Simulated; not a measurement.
Consider a 16-atom cell of Cd(S,Se) started in the wurtzite structure, site fractions S 0.500, Se 0.500, short-range order 0.00 in the first shell of the mixed sites (0 is random, a negative value favours unlike neighbours), space group Pm at the end. Its start:

```xyz
16
Lattice="8.5992 0.0000 0.0000 0.0000 7.4477 0.0001 0.0000 0.0001 7.0228" Properties=species:S:1:pos:R:3 pbc="T T T"
Cd     0.0925     2.5340    -0.0667
Cd     4.2071     2.5340    -0.0667
Cd     2.1498     6.2100     0.0139
Cd     6.4494     6.0994    -0.0646
Cd     2.1498     1.1330     3.5911
Cd     6.4494     1.2449     3.5112
Cd     4.2054     5.0177     3.5904
Cd     0.0942     5.0177     3.5904
Se     0.0440     2.5037     2.6217
Se     4.2556     2.5037     2.6217
S      2.1498     6.2094     2.5992
Se     6.4494     6.1609     2.6224
S      2.1498     1.2046     6.1554
Se     6.4494     1.2424     6.1859
S      4.2650     4.9833     6.1556
S      0.0346     4.9833     6.1556
```

The mixing enthalpy is taken against the end members in the wurtzite type, relaxed in the same cell and mesh.

These are PBE (plane waves to 420 eV, PAW) values and carry that method's errors. Spin–orbit coupling is left out; PBE gaps are too small against experiment. Its k-point mesh 3×4×4, Fermi–Dirac width 0.01 eV.

| end member | weight | volume per atom (Å³) | PBE gap (eV) |
|---|---|---|---|
| CdS | 0.500 | 25.99 | 1.12 |
| CdSe | 0.500 | 29.76 | 0.54 |

### Question
Predict the alloy's volume, bond lengths, mixing enthalpy and gap.

### Answer
- volume per atom: 27.82 Å³
- Cd–S bonds: 2.580 Å on average, from 2.560 to 2.595 (16)
- Cd–Se bonds: 2.671 Å on average, from 2.655 to 2.689 (16)
- mixing enthalpy per site of the mixed sublattice: 10 meV
- departure of the mean lattice parameter from Vegard's line: under 0.15 %, inside the noise of the relaxations
- PBE gap over the mesh and listed points off it: 0.75 eV
- gap bowing from this cell (PBE): 0.3 eV
